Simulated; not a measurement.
A geometry from early in the relaxation of a constructed model of the (0001) surface of hcp Ru, a layer of Ag in place of the third plane (bottom of the slab: a bare face, its two planes held).

```xyz
6
Lattice="2.7214 0.0000 0.0000 -1.3607 2.3568 0.0000 0.0000 0.0000 27.0000" Properties=species:S:1:pos:R:3 pbc="T T T"
Ru     1.3607     0.7856     8.1397
Ru     0.0000     1.5712    10.2862
Ru     1.3607     0.7856    12.2737
Ag     0.0000     1.5712    14.5901
Ru     1.3607     0.7856    16.9083
Ru     0.0000     1.5712    18.8527
```

Slab: 6 atoms, 10.7 Å thick at the start with caps and adatoms (thin: gaps and levels are the slab's own); k 16x16x1, smearing 0.1 eV, dipole-corrected; one frame; held to the start's symmetry, so lower structures may exist; no spin, no spin-orbit, no U.

Q: Which of the free atoms feel forces over three tenths of the largest in PBE run with an electronic-structure code, and what are they? Held atoms (counted from 1): 1, 2.

A: 

| atom | Fx (eV/Å) | Fy | Fz |
|---|---|---|---|
| Ru6 | 0.00 | 0.00 | 1.00 |
| Ru3 | 0.00 | 0.00 | 0.31 |
